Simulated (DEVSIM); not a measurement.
## In0.49Ga0.51P n+/n-/n+ resistor

System: In0.49Ga0.51P n+/n-/n+ resistor, at 300 K.

| layer (left to right) | material | thickness (μm) | Nd (cm⁻³) | τn (s) | τp (s) |
|---|---|---|---|---|---|
| 1 | In0.49Ga0.51P | 0.900 | 3.2e17 | 4.2e-8 | 4.2e-8 |
| 2 | In0.49Ga0.51P | 0.0820 | 8.3e15 | 4.2e-8 | 4.2e-8 |
| 3 | In0.49Ga0.51P | 0.140 | 2.2e17 | 4.2e-8 | 4.2e-8 |

Left contact: ohmic. Right contact: ohmic. Voltage is applied to the left contact. Recombination: SRH at mid-gap, radiative, Auger. Mobility is μmin + (μ − μmin)/(1 + (N/Nref)^α).

The device is made up for the run: typed textbook-type constants, with dimensions and the other settings drawn at random. Values at 300 K.

| parameter | In0.49Ga0.51P |
|---|---|
| gap (eV) | 1.89 |
| affinity (eV) | 4 |
| permittivity | 11.8 |
| Nc (cm⁻³) | 9e17 |
| Nv (cm⁻³) | 1.3e19 |
| μn (cm²/Vs) | 1500 |
| μp (cm²/Vs) | 80 |
| μn,min | 400 |
| μp,min | 15 |
| Nref,n | 2e16 |
| Nref,p | 1.5e17 |
| αn | 0.7 |
| αp | 0.8 |
| B (cm³/s) | 1e-10 |
| Cn (cm⁶/s) | 3e-30 |
| Cp (cm⁶/s) | 3e-30 |

Model (solved in DEVSIM): 1D drift-diffusion, Boltzmann statistics, complete ionisation; no tunnelling, impact ionisation, image-force lowering or self-heating.

Dark forward current:

| V (V) | J (A/cm²) |
|---|---|
| 0.05 | 9600 |
| 0.15 | 29000 |
| 0.25 | 48000 |
| 0.35 | 68000 |
| 0.45 | 87000 |
| 0.55 | 110000 |
| 0.65 | 130000 |
| 0.75 | 150000 |
| 0.85 | 170000 |
| 0.95 | 190000 |
| 1.10 | 220000 |
| 1.20 | 240000 |
| 1.30 | 260000 |
| 1.40 | 280000 |
| 1.50 | 300000 |
| 1.60 | 320000 |
| 1.70 | 340000 |
| 1.80 | 360000 |
| 1.90 | 380000 |
| 2.00 | 400000 |
